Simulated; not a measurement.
System: cubic perovskite PbTiO3 (cubic high-temperature phase). Method: HSE06 (PAW).

Run with plane-wave cutoff 460 eV, 6×6×6 k mesh, Fermi–Dirac smearing 0.01 eV, no spin polarisation, scalar-relativistic PAW data made under PBE.

Pressure at four volumes; x = ln(V/12.047 Å³). One pressure is withheld.

| V (Å³/atom) | x | P (GPa) |
|---|---|---|
| 11.445 | -0.0513 | ? |
| 11.746 | -0.0253 | 5.71 |
| 12.047 | 0.0000 | 0.39 |
| 12.650 | 0.0488 | -8.34 |

Q: Pass a parabola P(x) through the three rows shown, estimate the bulk modulus and its pressure derivative near zero pressure, and predict the withheld pressure.

A: Slopes between the rows: (0.39 − (5.71))/(0.0000 − (-0.0253)) = -210.28 and (-8.34 − (0.39))/(0.0488 − (0.0000)) = -178.89 GPa. Their difference over the span 0.0741 is c = 31.39/0.0741 = 423.6 GPa, so P(x) = 5.71 + (-210.28)(x − (-0.0253)) + 423.6 (x − (-0.0253))(x − (0.0000)). At the middle row B = −dP/dx = −[-210.28 + 423.6 × 0.0253] = 199.6 GPa, and B′ = dB/dP = 2c/B = 4.2. At x = -0.0513 the parabola gives 11.74 GPa; the run gives 11.81 GPa. The Birch–Murnaghan fit to the energies at all volumes has B0 = 197 GPa and B′ = 4.3.

Note: the relaxation could not lower the start's symmetry, so the cell can be a saddle point above a distorted one.

Spin–orbit coupling is not included; it can shift volumes and moduli of such heavy elements.
